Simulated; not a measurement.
Take Mg$_{2}$Ge in the anti-fluorite structure (space group Fm-3m, No. 225; a = 6.364 Å) as the base.

Structures relaxed with PBEsol, no SOC.

Base:

Simulated powder pattern, Cu Kα1, λ = 1.54056 Å (kinematic, ideal powder, no thermal factors, no anomalous dispersion; the 10 strongest lines at most, above 2 %, up to 2θ = 90°):

```tsv
2θ (°)	I/Imax (%)	hkl
24.20	90	(111)
28.02	4.5	(200)
40.04	100	(220)
47.33	44	(311)
57.91	16	(400)
63.68	18	(331)
72.73	32	(422)
77.94	13	(511)
86.42	9.9	(440)
```

One thing is altered: Si takes the place of Mg on all its sites; the structure is relaxed again.

Task: Where do the lines fall after the change?

Result: 
Simulated powder pattern, Cu Kα1, λ = 1.54056 Å (kinematic, ideal powder, no thermal factors, no anomalous dispersion; the 10 strongest lines at most, above 2 %, up to 2θ = 90°):

| 2θ (°) | d (Å) | I/Imax (%) | hkl |
|---|---|---|---|
| 25.52 | 3.488 | 85 | (111) |
| 29.55 | 3.021 | 2.2 | (200) |
| 42.28 | 2.136 | 100 | (220) |
| 50.04 | 1.821 | 40 | (311) |
| 61.33 | 1.510 | 16 | (400) |
| 67.53 | 1.386 | 16 | (331) |
| 77.31 | 1.233 | 33 | (422) |
| 82.99 | 1.163 | 12 | (333) |

The indices refer to each structure's own conventional cell; one index is shown for lines that coincide.

Whether these cells are dynamically stable was not tested. As relaxed here, Si2Ge is a hypothetical phase, not in the database extracts checked. All final runs are without spin polarisation.
